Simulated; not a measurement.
# F on the 1x1 (0001) surface of hcp Co, ferromagnetic, one in a 2x1 cell, started at the site 'top Co'

Computed with PBE (plane waves to 420 eV, PAW).

Model: 9-atom slab, 6.0 Å thick at the start under the adsorbate (thin: gaps and levels are the slab's own), 7x14x1 mesh, Fermi-Dirac 0.1 eV, dipole correction, 4 atoms held, the rest relaxed; symmetry of the start imposed; spin-polarised, no spin-orbit, no U, no dispersion correction. At the end it is bonded to 3 Co. In PBE this state lies 0.08 eV over the lowest of the starts that converged ('hollow Co-Co-Co over Co at depth 2.0 Å').

The adsorption energy against ½ F2(g) is -277 kJ/mol. The work function of the top face is 6.19 eV, the change of the work function comes out as 1.22 eV and the change of the step from the bottom to the top vacuum level, against the clean slab is 1.23 eV. The energy released by relaxation is 0.61 eV and the height of the binding atom over the mean of the host atoms within 0.3 Å of the top one is 1.430 Å. The magnetic moment of the cell comes out as 13.82 μB and the nearest host atoms of the binding atom is Co at 2.00 Å, Co at 2.06 Å, Co at 2.06 Å. The largest move of a host atom is 0.08 Å. The note is in the relaxation the adsorbate left its starting site by 1.3 Å and the cost is around 17 core-minutes (rough).

A negative adsorption energy means that the adsorbate is more stable on the surface than in its reference.
